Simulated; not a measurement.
# What pressure 4.5 GPa does to BN

Base system: BN in the zinc blende structure (space group F-43m, No. 216; a = 3.581 Å).

Now apply this change: cell and atoms relaxed at a pressure of 4.5 GPa.

Computed with DFT with LDA, PAW potentials and a 420 eV plane-wave cutoff, no SOC. k-mesh 16×16×16 (Γ-centred); smearing 0.05 eV (Fermi–Dirac).

```csv
quantity,base,changed,shift
volume per atom,5.74 Å³,5.68 Å³,-0.06 Å³
density,3.59 g/cm³,3.63 g/cm³,+0.04 g/cm³
lattice parameter a,6.766 bohr,6.742 bohr,-0.0247 bohr
shortest interatomic distance,2.930 bohr,2.919 bohr,-0.011 bohr
band gap,4.39 eV,4.40 eV,+0.01 eV
gap character,"indirect, Γ → X","indirect, Γ → X",–
smallest direct gap,8.83 eV,8.88 eV,+0.05 eV
width of the top valence band,6.77 eV,6.85 eV,+0.08 eV
electron mass,"0.90 mₑ along k, 0.30 mₑ across (at X)","0.89 mₑ along k, 0.30 mₑ across (at X)",–
"hole mass (degenerate bands, along [100])","0.52, 0.52, 0.53 mₑ (at Γ)","0.51, 0.51, 0.54 mₑ (at Γ)",–
```

Cost of the whole job for the changed cell (relaxation, final SCF and bands): about 8 core-seconds (a rough figure).

Load acts through the strain it causes; cell and atoms are relaxed under it. Effective masses come from finite differences of ±0.01 Å⁻¹. Along k means along the line from Γ to the band edge. Whether these cells are dynamically stable was not tested.
